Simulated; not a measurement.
Consider CsPbBr$_{3}$ in the cubic perovskite structure (space group Pm-3m, No. 221).

```
CsPbBr3
1.0
    6.00278     0.00000     0.00000
    0.00000     6.00278     0.00000
    0.00000     0.00000     6.00278
Cs Pb Br
1 1 3
Direct
  0.00000   0.00000   0.00000
  0.50000   0.50000   0.50000
  0.50000   0.00000   0.50000
  0.00000   0.50000   0.50000
  0.50000   0.50000   0.00000
```

Cartesian axes are those of the cell as printed.

All numbers come from an electronic-structure code, PBE, PAW, cutoff 420 eV, no SOC.

The change: the cell is compressed by 2.40 % along z with no lateral relaxation; the atoms relax in the strained cell.

Question: Predict the stress tensor and what it implies for the stiffness.

Answer: Stress of the strained cell less that of the base (GPa, compression positive):
```
   0.17    0.00    0.00
   0.00    0.17    0.00
   0.00    0.00    1.18
```

Then −Δσ_ii/ε with ε = -0.0240 gives secant stiffness values (nonlinear terms included at this strain): C33 ≈ 49 GPa.

Stability against distortions was not tested. Many cubic perovskites are stable only at high temperature; tilts and polar distortions were not tested. This is not the structure that CsPbBr3 has at room temperature and ambient pressure.
